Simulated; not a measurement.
A thermal frame of WSi2 (C11b type), cell Si36W18, started from the crystal, held near 4 GPa [in the run: it stayed crystalline; mean temperature 281 K (target 300 K); density 9.83 g/cm³; under uneven stress (diagonal components 0.7 GPa apart)], from MD with PBE at 300 K. These are PBE (plane waves, PAW) values and carry that method's errors.

| Item | Result |
|---|---|
| plane-wave cutoff | 420 eV |
| k-points | 2x2x2 mesh shifted by half a step |
| Fermi-Dirac width | 0.086 eV |
| spin | not polarised; no spin-orbit coupling |

A check of the k-sampling: on the last frame of the same run a denser mesh moved the PBE forces by 0.053 eV/Å rms, the static pressure by 0.09 GPa and the free energy by 2 meV/atom.

```xyz
54
Lattice="9.6661 0.0000 0.0000 0.0000 9.6421 0.0000 0.0000 0.0000 7.8337" Properties=species:S:1:pos:R:3 pbc="T T T"
Si     1.6787     1.6837     1.2654
Si     0.0150     0.0520     2.5712
Si    -0.0350     0.0391     5.1453
Si     1.6011     1.6443     6.4282
W     -0.0691     0.1376     0.0292
W      1.6351     1.6997     3.8475
Si     1.6556     4.9462     1.1459
Si    -0.0728     3.3290     2.5971
Si     0.0624     3.3213     5.1121
Si     1.6241     4.8897     6.5415
W     -0.0059     3.2567    -0.0846
W      1.6465     4.8815     3.8715
Si     1.6234     8.0949     1.2621
Si    -0.0059     6.5698     2.5726
Si    -0.0076     6.5014     5.1649
Si     1.6122     8.1853     6.5461
W     -0.0212     6.4838    -0.1246
W      1.6263     8.1356     3.9009
Si     4.7737     1.6834     1.2434
Si     3.2052     0.1352     2.6408
Si     3.2610     0.1640     5.0705
Si     4.8618     1.6776     6.5091
W      3.2532     0.0722    -0.1074
W      4.8404     1.7347     3.8576
Si     4.8042     4.9703     1.2275
Si     3.1796     3.3198     2.6068
Si     3.1602     3.2917     5.1678
Si     4.8005     4.9866     6.4367
W      3.2353     3.2891    -0.0465
W      4.7682     4.9331     3.8947
Si     4.8506     8.1868     1.2833
Si     3.2112     6.4875     2.5621
Si     3.2532     6.5433     5.1294
Si     4.8789     8.1137     6.5384
W      3.2326     6.5102     0.0235
W      4.8816     8.0930     3.8025
Si     8.0483     1.7000     1.2699
Si     6.4385     0.1400     2.6042
Si     6.3644     0.1315     5.1213
Si     8.0673     1.8660     6.4731
W      6.4355     0.0957     0.0085
W      8.0026     1.7650     3.8735
Si     8.1427     4.9208     1.2793
Si     6.4485     3.3581     2.5865
Si     6.4465     3.3400     5.1713
Si     8.0255     4.8182     6.5244
W      6.4688     3.3167    -0.0275
W      8.1048     4.9272     3.8920
Si     8.1489     8.1717     1.2571
Si     6.4591     6.5130     2.5062
Si     6.4801     6.5072     5.1042
Si     7.9752     8.1850     6.4233
W      6.4381     6.5280    -0.0420
W      8.1192     8.1457     3.8627
```

Give the forces on all atoms (eV/Å), the static pressure (no kinetic part).


```csv
atom,Fx Fy Fz
Si1,-0.724 0.179 -0.578
Si2,0.092 0.824 0.246
Si3,0.155 0.768 0.386
Si4,-0.016 0.225 0.854
W5,1.518 -0.654 -1.613
W6,-0.889 -0.193 0.242
Si7,-0.656 -0.619 1.412
Si8,0.956 -0.331 -0.613
Si9,-0.345 -0.077 0.661
Si10,-0.024 0.222 -0.999
W11,0.803 0.788 0.798
W12,-0.926 0.899 -0.215
Si13,-0.034 0.397 -0.242
Si14,0.403 -0.603 0.005
Si15,0.316 0.118 0.152
Si16,-0.080 -0.453 -0.570
W17,0.375 0.938 1.381
W18,-0.025 -0.206 -0.500
Si19,0.619 0.355 0.152
Si20,0.317 -0.726 -1.161
Si21,-0.064 -0.846 1.318
Si22,-0.035 0.487 -0.097
W23,-0.670 0.406 0.880
W24,-0.225 -0.024 0.092
Si25,0.405 -0.784 0.188
Si26,0.440 0.143 -0.722
Si27,0.749 0.198 0.330
Si28,0.335 -0.645 0.799
W29,-0.064 -0.032 -0.174
W30,1.478 -0.380 -0.639
Si31,-0.026 -0.395 -0.362
Si32,0.083 0.333 0.242
Si33,-0.509 0.165 0.583
Si34,-0.294 0.059 -0.614
W35,-0.182 0.839 -1.679
W36,-0.474 0.676 1.294
Si37,-0.195 0.164 -0.003
Si38,0.254 -0.263 -0.454
Si39,0.724 -0.218 0.534
Si40,-0.219 -1.631 -0.060
W41,0.159 0.219 -0.970
W42,0.854 -0.866 0.227
Si43,-0.616 0.000 -0.549
Si44,-0.268 -0.073 -0.283
Si45,-0.503 0.015 -0.059
Si46,0.323 1.049 -0.290
W47,-0.842 0.310 0.083
W48,-0.921 0.193 -0.572
Si49,-1.139 -0.511 -0.374
Si50,-0.006 0.063 0.597
Si51,-0.182 0.117 0.448
Si52,0.425 -0.281 0.970
W53,0.544 -0.130 -0.370
W54,-1.176 -0.206 -0.108
```
static pressure (no kinetic part): 3.87 GPa
